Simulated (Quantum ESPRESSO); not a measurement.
# One base run on Cd3Bi (I4/mmm, 4 atoms in the cell) and variants with one or two settings moved

Space group I4/mmm (No. 139); a = 4.6256 Å, b = 4.6256 Å, c = 9.3589 Å, α = 90.00°, β = 90.00°, γ = 90.00°

| atom | site | symmetry | x | y | z |
|---|---|---|---|---|---|
| Cd | 4d | -4m2 | 0.0000 | 0.5000 | 0.2500 |
| Cd | 2b | 4/mmm | 0.0000 | 0.0000 | 0.5000 |
| Bi | 2a | 4/mmm | 0.0000 | 0.0000 | 0.0000 |
(The calculation used a cell of 4 atoms; values per cell refer to that cell.)

Base run A: Quantum ESPRESSO with PBEsol, SSSP 1.1.2 efficiency (PBE) pseudopotentials, self-consistent single point.

Its settings: ecutwfc = 45 Ry; ecutrho = 360 Ry; occupations = smearing; smearing = fd; degauss = 0.0073499 Ry; input_dft = pbesol; potentials = {Cd: Cd.pbe-dn-rrkjus_psl.0.3.1.UPF, Bi: Bi_pbe_v1.uspp.F.UPF}; K_POINTS = automatic 7 7 7 0 0 0; conv_thr = 1e-10 Ry; mixing_beta = 0.4.

The starting cell comes from a database of computed structures (which also holds hypothetical and non-ambient phases and stackings), without a prior relaxation at this level. In the base run, with a pressure of about -3 GPa the cell is away from its equilibrium volume at this level.

ΔF is the free energy per atom less that of run A. A dash stands where there is no value to compare (another energy zero or no entropy term, no result, no spin, no clean gap, or a mesh too coarse for one). Total energies depend on the potentials, the functional and any Hubbard or dispersion term, so they are compared only between runs that share all of them.

Runs:
- B: degauss: 0.0073499 Ry → 0.036749 Ry
- C: vdw_corr: default → grimme-d3; dftd3_version: default → 4; dftd3_threebody: default → true [PBEsol-D3(BJ) with three-body term]
- D: lattice scaled by 0.97
- E: ecutrho: 360 Ry → 135 Ry
- F: ecutwfc: 45 Ry → 36 Ry; ecutrho: 360 Ry → 288 Ry
- G: mixing_ndim: default → 16

```json
[
 {"run": "A", "ΔF (meV/atom)": "0.00", "pressure (GPa)": "-3.33"},
 {"run": "B", "ΔF (meV/atom)": "-168.0", "pressure (GPa)": "-2.31"},
 {"run": "C", "ΔF (meV/atom)": "–", "pressure (GPa)": "-5.77"},
 {"run": "D", "ΔF (meV/atom)": "3.8", "pressure (GPa)": "1.85"},
 {"run": "E", "ΔF (meV/atom)": "-1.35", "pressure (GPa)": "-3.31"},
 {"run": "F", "ΔF (meV/atom)": "32.6", "pressure (GPa)": "-2.79"},
 {"run": "G", "ΔF (meV/atom)": "0.00", "pressure (GPa)": "-3.32"}
]
```

Run C against A: The pressure goes from -3.33 to -5.77 GPa.

Run D against A: The free energy rises by 3.8 meV/atom and the pressure goes from -3.33 to 1.85 GPa. The two don't agree: integrated over the volume change, these pressures would make the free energy fall. A basis that isn't converged at 45 Ry is the likely cause (run F shows how strongly the energy depends on the cutoff), so neither the sign of this small energy change nor the exact pressures should be relied on.

Run F against A: The free energy goes up by 32.6 meV/atom and the pressure goes from -3.33 to -2.79 GPa.
